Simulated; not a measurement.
## Sn vacancy (V_Sn) (litharge SnO host)

These are PBE-D3(BJ), PAW (plane waves to 420 eV) values and carry that method's errors. Set-up: 72-site cell; 2×2×2 shifted k-points; start: the Sn site; no spin–orbit coupling; the functional closes the host's gap; energies good to tenths of an eV.

Neighbours after relaxation, in Å: of the emptied site: O 2.45, O 2.45, O 2.45, O 2.45.

Formation energies E_f are those of the neutral cell. Chemical conditions: O-rich (Δμ(Sn) = -2.63 eV; only phases computed here count, gases as isolated molecules at 0 K); Sn-rich (Δμ(Sn) = 0.00 eV; only phases computed here count, gases as isolated molecules at 0 K). Reference phases: Sn: beta tin. SnO₂ isn't counted: it forms from SnO well before this O-rich limit, so the negative O-rich value lies outside the range where SnO is stable and doesn't show that vacancies form spontaneously in it.

```
charge         moment (μB)  largest move off a lattice site (Å)  E_f, O-rich (eV)  E_f, Sn-rich (eV)
------  ------------------  -----------------------------------  ----------------  -----------------
0       not spin-polarised                                 0.21             -0.88               1.75
```

All states together cost around 50 core-minutes (rough).
